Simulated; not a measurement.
The reference is Sr3BiN in the anti-perovskite structure (space group Pm-3m, No. 221; a = 5.224 Å; a cell from a computed database, its experimental status unchecked).

Computed with an electronic-structure code, r2SCAN, PAW, cutoff 500 eV, no spin-orbit coupling, earlier PAW set.

For the base:

- Hole mass = 0.098, 0.46, 0.46 mₑ (at Γ)
- Band gap = 0.60 eV
- Pressure = -0.1 kbar

It is then changed as follows: the cell is scaled by 1.0159 in all directions, atoms relaxed at fixed cell.

Problem. What does the calculation give for the hole mass after the change?

Solution. The hole mass (degenerate bands, along [100]) changes from 0.098, 0.46, 0.46 mₑ (at Γ) to 0.089, 0.48, 0.48 mₑ (at Γ).

Problem. Estimate the effect on the band gap.

Solution. The band gap grows by 0.07 eV to 0.67 eV.

Problem. What happens to the pressure?

Solution. The pressure decreases by 20.37 kbar to -20.4 kbar.

Problem. What happens to the energy relative to the base?

Solution. The energy rises by 9.2 meV/atom.

With Bi present, leaving out spin-orbit coupling can change the band edges. The cells carry an imposed strain or load. Effective masses come from finite differences of ±0.01 Å⁻¹. No phonon test of stability was made.
